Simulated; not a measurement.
Runs on several systems. Levels: (1) DFT, r2SCAN, plane waves, the program's default PAW files; (2) DFT, PBEsol, plane waves, the program's default PAW files; (3) DFT, LDA, plane waves, the program's default PAW files. Common settings: task = single point, kind of files = paw, scf.occupations.method = fermi_dirac, scf.occupations.width = 0.05 eV, output.forces = true, binding of workers (--pin) = off, k-point pools (--kpoint-pools) = 1, memory maximum (--max-ram) = 8GiB, accuracy = medium (default), basis.precision = auto (default), scf.eigensolver.kind = auto (default), scf.mixing.algorithm = auto (default), scf.mixing.preconditioner = auto (default), scf.lower_state_search = light (default).

One run each, counts alone. The counts of a restarted run leave out the earlier run.

| no. | system | kind | level | kpoints.mp_grid.grid | hamiltonian.xc | magnetization.spin_polarized | cell edges (Å) | k-points after symmetry | bands at the start | electrons | layout | SCF iterations |
|---|---|---|---|---|---|---|---|---|---|---|---|---|
| 1 | GaAsO4 (from the phase in space group 152, mp-3996) (O12Ga3As3), 18 atoms | compound, bulk | (1) | 4×4×2 | r2scan | not set | 5.0×5.0×11.5 | 8 | 96 | 156 | 4 threads | 7 |
| 2 | WS2, atoms displaced (from the phase in space group 194, mp-224) (S4W2), 6 atoms, spin-polarised from a ferromagnetic start (2 μB on W), ending non-magnetic | compound, long cell, spin-polarised | (1) | 6×6×2 | r2scan | true | 3.2×3.2×13.0 | 40 | 34 | 52 | 4 threads | 24 |
| 3 | CsRb2MoF6 (from the phase in space group 225, mp-1111457) (F6Rb2MoCs), 10 atoms, spin-polarised from a ferromagnetic start (2 μB on Mo) | compound, bulk, spin-polarised | (2) | 4×4×4 | pbesol | true | 6.9×6.9×6.9 | 8 | 53 | 83 | 4 threads | 12 |
| 4 | SiS2, long cell, atoms displaced (from the phase in space group 72, mp-1602) (Si12S24), 36 atoms | compound, long cell | (2) | 4×4×1 | pbesol | not set | 6.3×6.3×38.0 | 10 | 132 | 192 | 4 threads | 7 |
| 5 | PtI3 (from the phase in space group 15, mp-28268) (I12Pt4), 16 atoms | compound, bulk | (1) | 4×4×2 | r2scan | not set | 7.0×7.0×13.4 | 14 | 154 | 276 | 4 threads | 8 |
| 6 | BaNiF4, atoms displaced (from the phase in space group 36, mp-555321) (F8Ni2Ba2), 12 atoms, spin-polarised from a ferromagnetic start (2 μB on Ni) | compound, bulk, spin-polarised | (3) | 4×4×4 | lda | true | 7.5×7.5×5.8 | 36 | 70 | 112 | 4 threads | 30 |
| 7 | LaBiS2O, atoms displaced (from the phase in space group 129, mp-1078397) (O2S4La2Bi2), 10 atoms | compound, long cell | (3) | 6×6×2 | lda | not set | 4.1×4.1×14.2 | 40 | 54 | 88 | 4 threads | 8 |

Changes, each made alone in every run:
A. scf.initial_density.chi_scale: not set → 0; scf.initial_density.normalization: not set → cell
B. checkpoint.read: not set → first.ck; earlier_run: none (default) → first_atom_moved_ang=0 orbitals_saved=false scf.convergence.dr2_threshold=0.001
C. checkpoint.density_extrapolation: not set → none; checkpoint.read: not set → first.ck; earlier_run: none (default) → first_atom_moved_ang=0.1 orbitals_saved=false

Q: Where does each change help in SCF iterations, and where does it hurt (bar: a change of more than 25 % and of at least three iterations)?

A: 
- A helps for no system and costs for 1, 7; within the bar: 2, 3, 4, 5, 6.
- B helps for 1, 2, 3, 4, 6, 7 and costs for no system; within the bar: 5.
- C helps for 2, 3, 6 and costs for 5; within the bar: 1, 4, 7.

```
no.  before  A (ratio)  B (ratio)  C (ratio)
---  ------  ---------  ---------  ---------
1         7   10 (1.4)   4 (0.57)    9 (1.3)
2        24   24 (1.0)   3 (0.12)  13 (0.54)
3        12   9 (0.75)   4 (0.33)   8 (0.67)
4         7    8 (1.1)   4 (0.57)    9 (1.3)
5         8   10 (1.2)   6 (0.75)   11 (1.4)
6        30  23 (0.77)   5 (0.17)  22 (0.73)
7         8   11 (1.4)   4 (0.50)   10 (1.2)
```

Pairs with a ratio agree in their result (bars such as 1.0 meV/atom in energy, 10 meV/Å in forces (largest component), 0.020 μB/atom in magnetization, 0.020 μB/atom in absolute magnetization).

Keys are those of the program.
